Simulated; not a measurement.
A 95-atom cell of B on the Si site + C vacancy in 4H silicon carbide, charge 0, off equilibrium (a step of a relaxation). All values below come from PBE, PAW (plane waves to 420 eV). 2×2×2 shifted k-points, spin-polarised from a moment of 1 μB. The relaxation began from the geometry relaxed at the charge before, with small random moves.

```
95
Lattice="9.282 0.000 0.000 0.000 10.718 0.000 0.000 0.000 10.129" Properties=species:S:1:pos:R:3 pbc="T T T"
Si    -0.027     0.040     4.985
Si     0.138    -0.050    10.164
B      0.004     2.206     2.689
Si     0.003     3.572     7.599
Si     1.556     0.906     7.561
Si     1.544     2.688     5.034
Si     1.526     2.670    10.163
Si     1.525     4.467     2.536
C      0.010     0.021     6.915
C     -0.004     1.847     4.286
C      0.007     3.575     9.501
C      1.593     0.913     9.458
C      1.416     2.634     1.957
C      1.542     2.690     6.935
C      1.544     4.485     4.431
Si    -0.007     5.366     5.065
Si     0.003     5.358    10.122
Si    -0.015     7.141     2.522
Si    -0.001     8.945     7.567
Si     1.545     6.261     7.580
Si     1.522     8.067     5.021
Si     1.554     8.026    10.102
Si     1.444     9.853     2.386
C     -0.011     5.361     1.893
C     -0.002     5.361     6.961
C     -0.019     7.149     4.425
C      0.012     8.912     9.476
C      1.552     6.242     9.485
C      1.517     8.034     1.865
C      1.544     8.052     6.928
C      1.504     9.857     4.333
Si     3.066     0.010     5.028
Si     3.111     0.006    10.111
Si     3.050     1.787     2.541
Si     3.086     3.571     7.601
Si     4.643     0.892     7.601
Si     4.638     2.686     5.074
Si     4.652     2.670    10.139
Si     4.631     4.452     2.537
C      3.067     0.008     1.877
C      3.095    -0.001     6.935
C      3.095     1.797     4.436
C      3.087     3.556     9.520
C      4.674     0.882     9.507
C      4.636     2.664     1.910
C      4.641     2.682     6.976
C      4.632     4.471     4.441
Si     3.087     5.373     5.064
Si     3.094     5.350    10.124
Si     3.075     7.154     2.525
Si     3.091     8.936     7.581
Si     4.643     6.249     7.598
Si     4.631     8.046     5.061
Si     4.644     8.034    10.120
Si     4.631     9.825     2.534
C      3.081     5.353     1.895
C      3.093     5.362     6.963
C      3.080     7.162     4.425
C      3.101     8.927     9.486
C      4.647     6.240     9.503
C      4.628     8.037     1.891
C      4.642     8.038     6.960
C      4.626     9.833     4.432
Si     6.166     0.008     5.088
Si     6.223    -0.008    10.143
Si     6.229     1.782     2.553
Si     6.201     3.560     7.613
Si     7.766     0.885     7.616
Si     7.737     2.677     5.054
Si     7.790     2.652    10.185
Si     7.742     4.459     2.544
C      6.202    -0.001     1.911
C      6.197     0.004     6.988
C      6.181     1.788     4.452
C      6.217     3.544     9.528
C      7.816     0.855     9.565
C      7.859     2.629     1.975
C      7.748     2.668     6.965
C      7.725     4.472     4.447
Si     6.180     5.361     5.072
Si     6.195     5.339    10.131
Si     6.171     7.130     2.532
Si     6.190     8.930     7.600
Si     7.735     6.251     7.601
Si     7.718     8.037     5.072
Si     7.742     8.033    10.127
Si     7.724     9.783     2.587
C      6.183     5.333     1.901
C      6.189     5.352     6.971
C      6.175     7.146     4.434
C      6.196     8.926     9.504
C      7.736     6.246     9.503
C      7.718     8.017     1.897
C      7.732     8.036     6.962
C      7.697     9.824     4.476
```

### Question
Which atoms (counted from 1) feel the largest forces, and how much energy is still released between this step and the end of the relaxation?

### Answer

```
atom     Fx     Fy     Fz  size (eV/Å)
----  -----  -----  -----  -----------
C31   -0.15   0.03   0.24         0.28
B3    -0.18  -0.01  -0.15         0.24
Si1    0.20   0.11   0.00         0.23
C12   -0.07  -0.05   0.19         0.21
Si33   0.19  -0.06   0.05         0.20
C95    0.09   0.01  -0.18         0.20
```
From this step to the end, relaxation lowers the energy by a further 0.023 eV.
